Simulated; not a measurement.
The reference is SnO (space group P4/nmm, No. 129; a = 3.769 Å, c = 4.557 Å; layered, stacked along the Cartesian z axis; relaxed with 0.1 eV smearing). Axes: x, y, z lie along a, b, c of the conventional cell.

All numbers come from PBEsol-D3(BJ) (plane waves to 420 eV, PAW, without spin-orbit coupling).

Strains are applied to the cell and any free atomic positions relax.

One change was made to it. Results:

The energy rises by 0.4 meV/atom; the pressure (mean of the normal stresses, compression positive) is still 0.0 GPa; the shortest interatomic distance decreases by 0.002 Å, from 2.211 Å to 2.209 Å; the largest internal atomic displacement is 0.010 Å.

Problem. Name the change that was made.
A) tensor shear ε_xz = +2.00 %
B) tensor shear ε_xz = +0.67 %
C) tensor shear ε_xz = +1.67 %

Solution. B, tensor shear ε_xz = +0.67 %. For comparison, the energy relative to the base in the other runs: tensor shear ε_xz = +2.00 % gives +3.2 meV/atom; tensor shear ε_xz = +1.67 % gives +2.2 meV/atom.

No phonon test of stability was made. The final runs are not spin-polarised.

The program is a first-principles code.
